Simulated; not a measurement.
Starting geometry of a relaxation of a model of amorphous silicon oxide (Si24O47), as a machine-learned potential (CHGNet) left it. It is a model cell: composition and starting density were chosen by hand, and all elements were melted together. Formal charges leave 2 electrons over.

```
O47Si24
1.0
   10.24510     0.00000     0.00000
    0.00000    10.24510     0.00000
    0.00000     0.00000    10.24510
Si O
24 47
Direct
  0.70557   0.90344   0.08592
  0.71885   0.48698   0.10264
  0.77812   0.69238   0.30569
  0.68509   0.69105   0.86754
  0.88506   0.19830   0.41989
  0.16725   0.79581   0.90329
  0.26389   0.05625   0.79444
  0.00584   0.39966   0.72983
  0.28588   0.63136   0.37263
  0.94936   0.06888   0.14821
  0.89572   0.28015   0.97207
  0.65900   0.21220   0.79611
  0.46438   0.98574   0.23469
  0.18264   0.86634   0.18653
  0.51647   0.99159   0.66228
  0.41722   0.48725   0.12778
  0.69264   0.28186   0.51919
  0.94872   0.70012   0.71628
  0.43235   0.19437   0.43823
  0.16065   0.21302   0.56326
  0.40063   0.60714   0.86709
  0.05574   0.70944   0.44316
  0.53932   0.77905   0.45874
  0.38888   0.31660   0.90534
  0.73824   0.80746   0.20682
  0.46285   0.08328   0.54556
  0.51432   0.88862   0.34824
  0.43640   0.13117   0.29218
  0.80512   0.35694   0.07645
  0.28518   0.24953   0.46965
  0.54009   0.26607   0.88854
  0.33261   0.53546   0.25702
  0.79673   0.20376   0.87391
  0.01362   0.77206   0.58378
  0.83617   0.99122   0.06929
  0.97929   0.54667   0.68672
  0.36995   0.45476   0.82235
  0.29078   0.19734   0.86557
  0.32593   0.92946   0.17847
  0.54997   0.30308   0.44883
  0.18162   0.77067   0.32859
  0.67628   0.31588   0.67408
  0.72609   0.57280   0.96774
  0.06822   0.97408   0.19893
  0.76074   0.13234   0.50211
  0.18695   0.08759   0.65779
  0.15744   0.58453   0.45894
  0.39696   0.97471   0.76519
  0.79248   0.71136   0.74841
  0.03110   0.18234   0.47780
  0.41015   0.61020   0.02705
  0.35700   0.35595   0.05847
  0.78644   0.55727   0.22650
  0.17991   0.95411   0.88329
  0.88725   0.14114   0.27392
  0.81965   0.34879   0.44020
  0.54083   0.65568   0.80741
  0.99712   0.18150   0.04578
  0.63263   0.06438   0.74269
  0.55748   0.85091   0.59948
  0.98925   0.37777   0.88481
  0.67789   0.82614   0.95074
  0.16044   0.77034   0.06239
  0.40697   0.68567   0.45749
  0.67095   0.69397   0.42499
  0.57546   0.99008   0.12083
  0.13128   0.34092   0.65627
  0.28146   0.70847   0.83249
  0.57063   0.45528   0.15415
  0.02734   0.75094   0.84338
  0.92916   0.71221   0.35352
```

These are PBE, scalar-relativistic without spin-orbit coupling (plane waves to 420 eV, PAW) values and carry that method's errors. Sampling: the zone centre alone; Fermi-Dirac width 0.02 eV; no spin polarisation. The cell may change its shape at fixed volume.

Bonds are counted up to Si-Si 2.60 Å, Si-O 2.06 Å, O-O 1.58 Å. Two cations that share two anions don't count as bonded, nor two that share one unless they lie closer than Si-Si 2.38 Å.

Problem. What does the relaxation do?

Solution. The energy falls by 23 meV/atom in 16 steps, and the largest force component goes from 2.37 to 0.027 eV/Å. The calculation finished and met its thresholds. Stress components of up to 0.1 GPa stay. Mean coordination at one set of cut-offs (metal atoms count anions alone where O, N, F or Cl are present): Si 3.96 to 3.96, O 2.02 to 2.02. A later run seeded with moments lost them.

Problem. How do the atoms move (Å, apart from the cell's own change and a common shift)?

Solution. 
```
atom     dx     dy     dz
----  -----  -----  -----
O36    0.59   0.22   0.55
O70   -0.03   0.53  -0.07
Si8   -0.36   0.17  -0.10
O42   -0.26  -0.15  -0.06
O54    0.13   0.18   0.16
O67   -0.20   0.07  -0.09
O53    0.18  -0.13  -0.06
Si6   -0.01   0.21   0.02
O25   -0.03  -0.18  -0.10
Si18   0.15   0.06   0.14
Si11   0.06  -0.09  -0.17
O29   -0.03  -0.13  -0.13
O33    0.07  -0.11  -0.13
O58   -0.01  -0.15  -0.09
O61    0.08  -0.14  -0.07
O56   -0.16  -0.04  -0.01
Si20  -0.15   0.04   0.06
O40   -0.15  -0.03  -0.07
Si3    0.03  -0.13  -0.09
Si17  -0.15  -0.06  -0.03
O55   -0.07   0.12  -0.07
O35    0.02  -0.11   0.09
O34   -0.13  -0.05  -0.01
O46   -0.07   0.08   0.09
O44   -0.02   0.05   0.13
O65    0.02  -0.11  -0.09
O30   -0.11  -0.06   0.04
O63   -0.08   0.11  -0.01
O49    0.08  -0.08   0.06
Si7    0.01   0.12   0.03
O45   -0.07  -0.04  -0.10
O28   -0.10  -0.07   0.02
O50   -0.05  -0.11  -0.02
O59    0.06  -0.09  -0.04
O38    0.04   0.11  -0.01
O68    0.00   0.10   0.05
O37    0.06   0.06   0.07
Si2    0.09  -0.06  -0.03
Si12   0.02  -0.09  -0.05
O69    0.07   0.08   0.03
O39    0.02  -0.10   0.00
Si19  -0.08  -0.05   0.00
O52    0.04   0.08   0.02
O31    0.04  -0.06   0.04
Si1    0.03  -0.08  -0.01
O60    0.05  -0.04  -0.04
O26    0.07  -0.01  -0.03
O43    0.05   0.01   0.05
O48    0.02   0.05  -0.05
O71    0.02  -0.04  -0.06
Si21   0.01   0.05   0.05
Si9    0.04   0.05   0.01
Si4    0.05  -0.03   0.03
Si22  -0.05  -0.03   0.03
Si15   0.05  -0.01  -0.04
Si16   0.04   0.05  -0.01
Si5   -0.05  -0.01  -0.03
Si24   0.03   0.05   0.02
O51   -0.01   0.05   0.04
Si13  -0.02  -0.05   0.02
O57    0.03   0.01   0.05
O32    0.04   0.04   0.01
O47    0.05   0.02  -0.01
O66    0.00  -0.04   0.04
O27   -0.01  -0.05   0.01
Si10  -0.04   0.01  -0.01
Si23   0.03  -0.03  -0.01
O64    0.02   0.01   0.02
O62    0.02   0.00  -0.02
Si14  -0.02   0.01   0.01
O41    0.00   0.01  -0.01
```
